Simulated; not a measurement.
Take K₂Te in the anti-fluorite structure (space group Fm-3m, No. 225) as the base.

```xyz
3
Lattice="0.0000 4.0455 4.0455 4.0455 0.0000 4.0455 4.0455 4.0455 0.0000" Properties=species:S:1:pos:R:3 pbc="T T T"
K      2.0227     2.0227     2.0227
K      6.0682     6.0682     6.0682
Te     0.0000     0.0000     0.0000
```

Level of theory: PBEsol (PAW; 420 eV plane waves; without spin-orbit coupling).

Strains are applied to the cell and any free atomic positions relax.

One change was made to it. Results:

```tsv
quantity	base	after
smallest direct gap	2.23 eV	2.01 eV
band gap	2.16 eV	1.97 eV
gap character	indirect, L → Γ	indirect, L → Γ
energy relative to the base (free energy F)	0 meV/atom	+14 meV/atom
```

What was done to the base?
A. isotropic strain +3.00 %
B. isotropic strain −1.00 %
C. isotropic strain +2.00 %
D. isotropic strain −3.00 %
E. isotropic strain −2.50 %

A, isotropic strain +3.00 %. For comparison, the band gap in the other runs: isotropic strain +2.00 % gives 2.03 eV; isotropic strain −1.00 % gives 2.23 eV; isotropic strain −2.50 % gives 2.33 eV; isotropic strain −3.00 % gives 2.36 eV.

Spin-orbit coupling, missing from the scalar runs, can matter with Te. Stability against distortions was not tested.
